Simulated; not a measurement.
## Mg2Sn: biaxial strain −1.00 %, plane normal [001], relaxed out of plane

Consider Mg2Sn (space group Fm-3m, No. 225; a = 6.818 Å; relaxed with 0.1 eV smearing). Axes: x, y, z lie along the cube axes.

Perturbation: biaxial strain −1.00 %, plane normal [001], relaxed out of plane (Cartesian); in-plane vectors clamped, the third vector and the atoms free.

Calculations: Kohn–Sham DFT with the PBE functional, run with PAW and 420 eV plane waves, no SOC. Settings: 15×15×15 k-points, 0.1 eV Fermi–Dirac smearing.

The volume per atom falls by 0.34 Å³, from 26.41 Å³ to 26.07 Å³ and the space group becomes I4/mmm (No. 139) (base: Fm-3m (No. 225)). The shortest interatomic distance drops by 0.012 Å, from 2.952 Å to 2.940 Å and the energy grows by 1.3 meV/atom. The pressure (mean of the normal stresses, compression positive) goes from zero to 0.5 GPa and the band gap remains zero. The out-of-plane strain comes out as +0.73 % and the ratio −ε⊥/ε∥ comes out as 0.73. The mean in-plane stress (compression positive) amounts to +0.8 GPa.

Final structure (turned so that z lies along the plane normal):

```yaml
crystal:
  lattice:
    - [4.77255, 0.00000, 0.00000]
    - [0.00000, 4.77255, 0.00000]
    - [2.38628, -2.38628, 3.43370]
  atoms:
    - { symbol: Mg, position: [0.75000, 0.75000, 0.50000] }
    - { symbol: Mg, position: [0.25000, 0.25000, 0.50000] }
    - { symbol: Sn, position: [0.00000, 0.00000, 0.00000] }
```

Stability against distortions was not tested.
